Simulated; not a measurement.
Start from Mg2Ge in the anti-fluorite structure (space group Fm-3m, No. 225; a = 6.286 Å). Axes: x, y, z lie along the cube axes.

Computed with LDA (PAW, without spin-orbit coupling).

Now apply this change: uniaxial strain ε_zz = +1.50 %, all other strain components held at zero, atoms relaxed at fixed cell.

### Question
Predict the stress tensor and what it implies for the stiffness.

### Answer
Stress of the strained cell less that of the base (GPa, compression positive):
```
  -0.35    0.00    0.00
   0.00   -0.35    0.00
   0.00    0.00   -1.73
```

Then −Δσ_ii/ε with ε = 0.0150 gives secant stiffness values (nonlinear terms included at this strain): C33 ≈ 115 GPa, C13 ≈ 23 GPa and C23 ≈ 23 GPa.

No phonon test of stability was made.
